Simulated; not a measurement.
```xyz
16
Lattice="3.8816 0.0000 0.0000 -1.9408 3.3616 0.0000 0.0000 0.0000 26.7256" Properties=species:S:1:pos:R:3 pbc="T T T"
Ga     0.0000     2.2410    -0.0024
P      0.0000     2.2410     2.3849
Ga     1.9408     1.1205     3.1882
P      1.9408     1.1205     5.5838
Ga     0.0000     2.2410     6.3827
As     0.0000     2.2410     8.8679
Ga     1.9408     1.1205     9.7776
As     1.9408     1.1205    12.2564
Ga     0.0000     2.2410    13.1660
As     0.0000     2.2410    15.6452
Ga     1.9408     1.1205    16.5550
As     1.9408     1.1205    19.0343
Ga     0.0000     2.2410    19.9440
As     0.0000     2.2410    22.4229
Ga     1.9408     1.1205    23.3324
As     1.9408     1.1205    25.8094
```

These are PBE (plane waves to 420 eV, PAW) values and carry that method's errors. Scalar-relativistic, without spin–orbit coupling; PBE gaps are too small against experiment. Its k-point mesh 9×9×1, Fermi–Dirac width 0.01 eV.

Task: This cell holds two materials in layers. Name them, and give its gap.

Result: A (0001) superlattice of 2 layers of GaP and 6 of GaAs (both in the wurtzite type), in-plane lattice that of GaP; the cell holds Ga8P2As6 (GaP and GaAs held in this type, which need not be the stable form).
```
Item                                                                                     Value
-----------------------------------------------------------------------  ---------------------
strain of bulk GaAs held on this lattice, in plane and along the normal  -4.15 %, then +1.58 %
PBE gap of the superlattice over the mesh and listed points off it                     0.50 eV
```
